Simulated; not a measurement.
Unnamed-code run on the (111) slab of Pd (cut from a parent of space group no. 225; 20 atoms in the cell): self-consistent single point.

Computed with PBE, PAW files (plane waves; the unnamed code).

The change in words: lattice scaled in the plane by 0.97; basis.ecutwfc: 420 eV → 250 eV. Reference geometry:
```xyz
20
Lattice="5.6180 0.0000 0.0000 2.8090 4.8653 0.0000 0.0000 0.0000 21.0466" Properties=species:S:1:pos:R:3 pbc="T T T"
Pd     7.0225     4.0544     6.0000
Pd     2.8090     1.6218     6.0000
Pd     5.6180     1.6218     6.0000
Pd     4.2135     4.0544     6.0000
Pd     4.2135     2.4327     8.2617
Pd     0.0000     0.0000     8.2617
Pd     2.8090     0.0000     8.2617
Pd     7.0225     2.4327     8.2617
Pd     1.4045     0.8109    10.5233
Pd     5.6180     3.2436    10.5233
Pd     2.8090     3.2436    10.5233
Pd     4.2135     0.8109    10.5233
Pd     7.0225     4.0544    12.7850
Pd     2.8090     1.6218    12.7850
Pd     5.6180     1.6218    12.7850
Pd     4.2135     4.0544    12.7850
Pd     4.2135     2.4327    15.0466
Pd     5.6180     0.0000    15.0466
Pd     2.8090     0.0000    15.0466
Pd     7.0225     2.4327    15.0466
```

Reference input (self-consistent single point, DFT, PBE, plane waves, PAW files): basis.ecutwfc = 420 eV; kpoints.mp_grid.grid = 6 6 1; hamiltonian.xc = pbe; hamiltonian.pseudopotentials = {kind: paw} (the program's default PAW files); scf.occupations.method = methfessel_paxton; scf.occupations.width = 0.1 eV. This run's input differs from it in these lines:

Unnamed-code input:
```diff
@@ -3,4 +3,4 @@
   lattice:
-    - [5.618012, 0.000000, 0.000000]
-    - [2.809005, 4.865340, 0.000000]
+    - [5.449472, 0.000000, 0.000000]
+    - [2.724735, 4.719380, 0.000000]
     - [0.000000, 0.000000, 21.046600]
@@ -28,3 +28,3 @@
 basis:
-  ecutwfc: 420.0
+  ecutwfc: 250.0
 kpoints:
```

Output, abridged:

```
SCF iter   1: F=—  HF=-139451.171245 eV  |F-HF|=—  |Δ(HF+E_count)|=         —  Δρ=1.35e-1  dr2=1.24e2  ethr=3.10e-3  ⟨swp⟩=5.3  Hψ=5237  notcnv=0  defer=60
all-band conjugate gradients solve this SCF's bands
preconditioner: auto → LDOS
SCF iter   2: F=—  HF=-139457.512725 eV  |F-HF|=—  |Δ(HF+E_count)|=    6.34e0  S|Δr|=    0.00e0  Δρ=1.51e-1  dr2=1.32e2  ethr=3.10e-3  ⟨swp⟩=3.0  Hψ=3874  notcnv=0  defer=165
   [... lines left out ...]
SCF iter  12: F=—  HF=-139425.983970 eV  |F-HF|=—  |Δ(HF+E_count)|=   1.86e-6  S|Δr|=    0.00e0  Δρ=1.19e-5  dr2=1.10e-6  ethr=1.99e-9  ⟨swp⟩=2.0  Hψ=1999  notcnv=0  defer=171
SCF iter  13: F=—  HF=-139425.983970 eV  |F-HF|=—  |Δ(HF+E_count)|=   5.46e-8  S|Δr|=    0.00e0  Δρ=5.35e-6  dr2=1.46e-7  ethr=3.07e-10  ⟨swp⟩=2.0  Hψ=2032  notcnv=0  defer=171
SCF iter  14: F=-139425.983970 eV  HF=-139425.983970 eV  |F-HF|=1.82e-8  |Δ(HF+E_count)|=   3.22e-8  S|Δr|=    0.00e0  Δρ=1.26e-6  dr2=2.13e-8  ethr=2.78e-11  ⟨swp⟩=13.3  Hψ=7066  notcnv=0
SCF 1 converged in 14 iterations: F = -139425.983970 eV  dr2 = 2.13e-8
Stability not checked (fill_not_monotonic)
Free energy (F): -139425.983970 eV
Internal energy: -139425.986978 eV  (E = F + TS)
E sigma→0 (E₀):  -139425.984722 eV
Entropy (-TS):   0.003008 eV (0.150 meV/atom)
Fermi energy:    8.264830 eV
--- Forces (eV/Å), atoms counted from 1 ---
  atom   1  Pd    -0.00000000    -0.00000000    -0.55717276
  atom   2  Pd    -0.00000000    -0.00000000    -0.55717276
  atom   3  Pd    -0.00000000    -0.00000000    -0.55717276
  atom   4  Pd    -0.00000000    -0.00000000    -0.55717276
   [... lines left out ...]
  atom  20  Pd     0.00000000     0.00000000     0.55717276
--- Stress (GPa, compression-positive) ---
        5.752363      -0.000000      -0.000000
        0.000000       5.752363      -0.000000
        0.000000      -0.000000       5.507578
  P = ⅓ Tr σ = 5.6708 GPa (56.708 kbar)
  The stress holds the Pulay correction. Without it, at fixed plane waves, as pw.x and ABINIT print it: P = -52.4749 GPa
```

The run converged in 14 iterations. Against the reference run the free energy rises by 1.37 eV/atom and the largest force goes from 0.098 to 0.557 eV/Å.

The starting cell comes from a database of computed structures (which also holds hypothetical and non-ambient phases and stackings), without a prior relaxation at this level. The slab is cut from that crystal, and its faces are unrelaxed. Its lattice was rescaled in the plane by a random factor within 2.5 % of one. For this run, on top of that: lattice scaled in the plane by 0.97. Spin polarisation is off. The cutoff lies below the one recommended for these files.
